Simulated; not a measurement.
The reference is a 10-atom supercell of PbTiO3 (space group P4mm, No. 99; a = 3.860 Å, c = 4.260 Å) at its relaxed geometry.

Method: PBEsol (PAW, without spin-orbit coupling).

One neutral defect a cell, atoms relaxed at fixed cell.

One change was made to it. Results:

| quantity | base | after |
|---|---|---|
| largest displacement of a host atom from its site in the perfect cell | – | 0.07 Å |
| pressure | 0.0 GPa | 5.1 GPa |

Task: What was done to the base?
A) Pb vacancy, symmetric start
B) Ti interstitial (started 2.00 Å from the nearest host atom)
C) Ge on a Pb site
D) Pd on a Pb site

Result: D, Pd on a Pb site. For comparison, the pressure in the other runs: Ti interstitial (started 2.00 Å from the nearest host atom) gives 21.0 GPa; Pb vacancy, symmetric start gives -5.5 GPa; Ge on a Pb site gives -2.5 GPa.

Other magnetic orders, which the real material may have, were not ruled out. The cell is small, so the values are those of an ordered compound at a high defect concentration; dilute-limit values will differ. A case with no gap was solved on a k-mesh chosen for an insulator, which is coarse for it. Defects with a symmetric start kept the site's symmetry and may sit on a saddle; the others started slightly shaken. Starting moments died away, wholly or in part, for Pd on a Pb site, Ti interstitial (started 2.00 Å from the nearest host atom) and Ge on a Pb site; another magnetic solution may exist. No Hubbard U is applied, and correlation can decide whether such a compound is a metal. Spin-polarised in the final run: Pd on a Pb site, Ti interstitial (started 2.00 Å from the nearest host atom), Pb vacancy and Ge on a Pb site; the other runs are not.
